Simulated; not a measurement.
Consider these faces of beta Ga2O3, relaxed from ideal cuts in 1x1 cells: (001), (100), (101), (110), (111). Each face is represented by a single stoichiometric termination; another termination of the same face can lie lower, so the ranking is of these cuts, not of each face's most stable surface.

These are PBE (plane waves to 420 eV, PAW) values and carry that method's errors.

### Question
Rank these by surface energy (lowest first), as PBE gives it.

### Answer
(100) (0.47 J/m²), (111) (1.21 J/m²), (110) (1.33 J/m²), (101) (1.59 J/m²), (001) (1.63 J/m²)
